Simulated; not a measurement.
## Response to strain in Ag

Take Ag in the fcc (Cu type) structure (space group Fm-3m, No. 225; a = 4.0009 Å; relaxed with 0.1 eV smearing) as the base. Axes: x, y, z lie along the cube axes.

Strains are applied to the cell and any free atomic positions relax; under biaxial strain the out-of-plane vector relaxes too.

All numbers come from plane-wave PAW DFT at the LDA level (unnamed code 420 eV), without spin-orbit coupling.

Candidates:
(a) biaxial strain +2.08 %, plane normal [111], relaxed out of plane
(b) biaxial strain −0.83 %, plane normal [111], relaxed out of plane
(c) biaxial strain −0.42 %, plane normal [111], relaxed out of plane

Notes on the quantities. energy relative to the base: free energy F.

Problem. Order them by energy relative to the base, lowest first.

Solution. (c) biaxial strain −0.42 %, plane normal [111], relaxed out of plane (+0.4 meV/atom), (b) biaxial strain −0.83 %, plane normal [111], relaxed out of plane (+1.7 meV/atom), (a) biaxial strain +2.08 %, plane normal [111], relaxed out of plane (+8.9 meV/atom)

No phonon test of stability was made.
